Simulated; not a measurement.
A 64-atom cell of (Al,Ga)As started in the zinc blende structure, site fractions Al 0.125, Ga 0.875, short-range order -0.05 among the nearest mixed sites of the first mixed sublattice (0 is random, a negative value favours unlike neighbours), space group P-42_1m at the end, an ordered arrangement that its symmetry holds. The mixed sublattice has 32 sites.

The mixing enthalpy is taken against the end members in the zinc blende type, relaxed in the same cell and mesh.

These are PBE (plane waves to 420 eV, PAW) values and carry that method's errors. Scalar-relativistic, without spin–orbit coupling; PBE gaps are too small against experiment. Its k-point mesh 2×2×2 shifted by 0.5, 0.5, 0.5, Fermi–Dirac width 0.01 eV.

| cell | energy at zero smearing (eV) |
|---|---|
| AlAs | -172627.674 |
| GaAs | -276475.429 |
| AlGa7As8 | -263494.376 |

Q: Work out the mixing enthalpy per mixed site and the interaction parameter Ω of a regular solution.

A: With x = 28/32 of the second end member, ΔH = [-263494.376 − 4/32 × (-172627.674) − 28/32 × (-276475.429)] / 32 = 2.6 meV against the separate end members. Ω = ΔH / x(1 − x) = 24 meV.
